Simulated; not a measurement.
**Co under a change: ↑↓ start, q = (0, 0, 0), 2 atoms**

Start from Co in the hcp (Mg type) structure (space group P6_3/mmc, No. 194; a = 2.4939 Å, c = 4.0318 Å; ferromagnetic).

One thing is altered: the moments start antiparallel in the pattern ↑↓ in a 2-atom cell (no doubling), and the cell is relaxed again.

Calculations: PBE (PAW, without spin-orbit coupling). Γ-centred 21×21×12 mesh, Fermi–Dirac width 0.05 eV.

| quantity | base | changed | shift |
|---|---|---|---|
| volume per atom | 10.86 Å³ | 10.86 Å³ | 0.00 Å³ |
| c/a ratio | 1.617 | 1.617 | 0.000 |
| space group (of the atoms, moments ignored) | P6_3/mmc (No. 194) | P6_3/mmc (No. 194) | – |
| shortest interatomic distance | 2.477 Å | 2.477 Å | 0.000 Å |
| energy relative to the base (σ→0) | 0.00 eV/atom | 0.00 eV/atom | 0.00 eV/atom |
| band gap | zero | zero | – |
| magnetic state | ferromagnetic | ferromagnetic | – |
| largest site moment | 1.69 μB | 1.69 μB | 0.00 μB |

Final structure:

```yaml
crystal:
  lattice:
    - [2.49392, 0.00000, 0.00000]
    - [-1.24696, 2.15980, 0.00000]
    - [0.00000, 0.00000, 4.03185]
  atoms:
    - { symbol: Co, position: [0.33333, 0.66667, 0.75000] }
    - { symbol: Co, position: [0.66667, 0.33333, 0.25000] }
```

Other magnetic orders, which the real material may have, were not ruled out. Whether these cells are dynamically stable was not tested. The antiparallel start did not hold: one moment turned over and the run ended in the same ferromagnetic state as the base. The zero shifts therefore compare that state with itself and say nothing about the energy or structure of antiparallel order.
